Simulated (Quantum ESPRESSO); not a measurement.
A user runs Quantum ESPRESSO on a (100) slab of WC (cut from a parent of space group no. 187; 4 atoms in the cell) and asks whether the run is sound. The aim is a self-consistent single point with DFT, PBE, plane waves, SSSP 1.1.2 efficiency (PBE) pseudopotentials.

The input file:

```fortran
&control
    calculation = 'scf'
    prefix = 'pwscf'
    outdir = './work'
    pseudo_dir = './'
    tprnfor = .true.
    tefield = .true.
    dipfield = .true.
/
&system
    ibrav = 8
    A = 2.79599700
    B = 2.87196600
    C = 14.20970000
    nat = 4
    ntyp = 2
    ecutwfc = 45
    ecutrho = 360
    occupations = 'smearing'
    smearing = 'marzari-vanderbilt'
    degauss = 0.0073499
    edir = 3
    emaxpos = 0.500
    eopreg = 0.05
    eamp = 0.0
/
&electrons
    conv_thr = 1.0d-10
    mixing_beta = 0.4
    mixing_mode = 'local-TF'
/
ATOMIC_SPECIES
W    183.8400  W_pbe_v1.2.uspp.F.UPF
C     12.0110  C.pbe-n-kjpaw_psl.1.0.0.UPF
ATOMIC_POSITIONS crystal
W     0.00000000   -0.91666667    0.35187200
W     0.00000000   -0.41666667    0.52962400
C     0.50000000   -0.91666667    0.47037600
C     0.50000000   -0.41666667    0.64812800
K_POINTS automatic
9 9 1  0 0 0
```

Output, abridged:

```
     Presently no symmetry can be used with electric field

     file C.pbe-n-kjpaw_psl.1.0.0.UPF: wavefunction(s)  2S 2P renormalized
     G-vector sticks info
     --------------------
     sticks:   dense  smooth     PW     G-vecs:    dense   smooth      PW
   [... lines left out ...]
         3        C      tau(   3) = (   0.5000000  -0.9415731   2.3905254  )
         4        C      tau(   4) = (   0.5000000  -0.4279878   3.2938892  )

     number of k points=    41  Marzari-Vanderbilt smearing, width (Ry)=  0.0073
                       cart. coord. in units 2pi/alat
        k(    1) = (   0.0000000   0.0000000   0.0000000), wk =   0.0246914
        k(    2) = (   0.0000000   0.1081720   0.0000000), wk =   0.0493827
        k(    3) = (   0.0000000   0.2163440   0.0000000), wk =   0.0493827
   [... 38 lines left out ...]

     Dense  grid:    88813 G-vectors     FFT dimensions: (  32,  36, 180)

     Smooth grid:    31451 G-vectors     FFT dimensions: (  24,  24, 120)

     Initial potential from superposition of free atoms

     starting charge      35.7992, renormalised to      36.0000

     negative rho (up, down):  1.256E-01 0.000E+00

     Adding external electric field

     Computed dipole along edir(3) :
        Dipole               -7.4171 Ry au,        -18.8525 Debye
        Dipole field         -0.1210 Ry au,

        Potential amp.        6.1757 Ry
        Total length         25.5098 bohr
     Self-consistent Calculation

     iteration #  1     ecut=    45.00 Ry     beta= 0.40

     negative rho (up, down):  1.536E-01 0.000E+00

     Adding external electric field

     Computed dipole along edir(3) :
        Dipole               12.2895 Ry au,         31.2368 Debye
        Dipole field          0.2006 Ry au,

        Potential amp.      -10.2325 Ry
        Total length         25.5098 bohr

     total energy              =    -136.97881626 Ry
     estimated scf accuracy    <    2865.77749477 Ry

     iteration #  2     ecut=    45.00 Ry     beta= 0.40

   [... lines left out ...]

        Potential amp.        0.7753 Ry
        Total length         25.5098 bohr

     total energy              =    -354.50306552 Ry
     estimated scf accuracy    <          1.6E-10 Ry

     iteration # 43     ecut=    45.00 Ry     beta= 0.40

     negative rho (up, down):  1.330E-01 0.000E+00

     Adding external electric field

     Computed dipole along edir(3) :
        Dipole               -0.9311 Ry au,         -2.3666 Debye
        Dipole field         -0.0152 Ry au,

        Potential amp.        0.7753 Ry
        Total length         25.5098 bohr
     End of self-consistent calculation

     the Fermi energy is     4.0552 ev

!    total energy              =    -354.50306552 Ry
     estimated scf accuracy    <          5.7E-13 Ry
     smearing contrib. (-TS)   =       0.00017177 Ry
     internal energy E=F+TS    =    -354.50323729 Ry

     electric field correction =       0.01414805 Ry

     convergence has been achieved in  43 iterations

     negative rho (up, down):  1.330E-01 0.000E+00

     Forces acting on atoms (cartesian axes, Ry/au):

     atom    1 type  1   force =     0.00000000    0.00000000   -1.15327392
     atom    2 type  1   force =     0.00000000   -0.00000000    3.15480151
     atom    3 type  2   force =    -0.00000000    0.00000000   -0.75887180
     atom    4 type  2   force =    -0.00000000    0.00000000   -1.24265579

     Total force =     3.660996     Total SCF correction =     0.000003

   JOB DONE.
```

### Question
Can these results be used? Check the input.

### Answer
The run is not sound. The fault is the jump of the dipole correction placed inside the slab. The saw-tooth potential must turn in the vacuum, where the density is negligible. To fix it, move the jump into the vacuum. The run converged in 43 iterations without an error; against the sound input the free energy rises by 515 meV/atom and the largest force goes from 2.810 to 81.11 eV/Å.

The sound input it was made from differs as follows (other fixes are possible):
```diff
-    emaxpos = 0.500
+    emaxpos = 0.970
```

With that input, the run converged in 23 iterations: free energy E − TS -4825.3209 eV; Fermi level (on the code's own zero) 4.01 eV; largest force (vector length) 2.810 eV/Å (DFT, PBE, plane waves, SSSP 1.1.2 efficiency (PBE) pseudopotentials).

On the sound input: the starting cell comes from a database of computed structures (which also holds hypothetical and non-ambient phases and stackings), without a prior relaxation at this level. The slab is cut from that crystal, and its faces are unrelaxed. Its lattice was rescaled in the plane by a random factor within 2.5 % of one. Spin polarisation is off. Forces in this geometry exceed 1 eV/Å.
